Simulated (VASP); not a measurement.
## Li: energy against strain

Li (bcc, Im-3m, 20.115 Å³/atom and stress up to 0.05 GPa in the relaxed cell, cube axes along x, y and z) under a strain ε along a cube axis (axis z), the other axes held. PBEsol in VASP (plane waves, PAW), 600 eV, 18×18×18 Γ-centred mesh, Methfessel-Paxton smearing 0.10 eV. Against the start cell, which lies near the measured one, the relaxed cell differs by -5.4 % in volume; the values below rest on it.

Here s stands for strain and y for E less E0.

```csv
strain (%),E less E0 (meV/atom)
-3.00,?
-1.50,0.43
-1.00,0.24
-0.50,0.10
0.00,0.00
0.50,-0.05
1.00,-0.06
1.50,-0.04
```

Question: Fit y against s with a parabola, and predict the withheld value at s = -3.00.

Answer: Least squares gives y = 0.003 - 0.1543·s + 0.0857·s². Residuals (row less fit): 0.003, -0.003, -0.002, -0.003, 0.003, 0.006, -0.004; standard error 0.005 (degrees of freedom: 4). Twice the quadratic coefficient over the volume, 2 × 0.0857 meV × 10⁴ × 0.1602 / 20.115 Å³, is the elastic constant C11 = about 14 GPa. The linear term is no property of Li: a fully relaxed cell has its lowest energy at zero strain, while here it lies near +1 %. This slope is more than the stated stress accounts for, so it is largely a numerical residue, and it carries over into the prediction. At the withheld row, y = 0.003 - 0.1543 × (-3.0) + 0.0857 × (-3.0)² = 1.237 meV/atom. The calculation gives 1.22 meV/atom, 0.017 meV/atom below the prediction (1.3 % of the range of y with the withheld row included). The row lies outside the fitted rows, so this is an extrapolation. The scatter of the fitted rows lies at the last printed digit.

In a metal these values are sensitive to mesh and smearing; energies are taken to zero smearing, stresses follow the free energy. Rows are the converged runs of the series near zero and its far end, less any whose ions stayed unrelaxed beside relaxed ones; series whose fitted rows scatter by over a few per cent of the range, as at a crossing or softening among them, aren't shown in this form. Most that stay on the fit to the last digits aren't either.
